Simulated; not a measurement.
## C11b WSi2: properties by level of theory

Reference values: lattice constant a 3.214 Å (measured, temperature not stated, not corrected to a static lattice; as tabulated in Pavlosiuk et al. (2022), arXiv:2202.05362); lattice parameter c 7.831 Å (measured, temperature not stated, not corrected to a static lattice; as tabulated in Pavlosiuk et al. (2022), arXiv:2202.05362).

```
level (code)        equilibrium lattice constant a (Å)  lattice parameter c (Å)  bulk modulus (GPa)
------------------  ----------------------------------  -----------------------  ------------------
BLYP                                    3.285                    7.947                 182
PBE+SOC                                 3.229                    7.865                 216
PBE-D4                                  3.197                    7.807                 233
r²SCAN                                  3.211                    7.804                 232
r²SCAN-D4                               3.202                    7.787                 238
```

Differences from the reference values (errors of the level alone only where the reference is corrected to a static lattice):

| level | lattice constant a (%) | lattice parameter c (%) |
|---|---|---|
| BLYP | +2.21 | +1.48 |
| PBE+SOC | +0.47 | +0.43 |
| PBE-D4 | -0.53 | -0.31 |
| r²SCAN | -0.09 | -0.34 |
| r²SCAN-D4 | -0.37 | -0.56 |

Nearest: lattice constant a, not ranked (reference at room or unstated temperature); lattice parameter c, not ranked (reference at room or unstated temperature).

The program's density-functional and Hartree–Fock values are scalar-relativistic unless marked +SOC, with PAW data made under PBE.

Differences are worked out from the printed values.

Computed values are for the static lattice.

The program is a quantum-chemistry and plane-wave code.
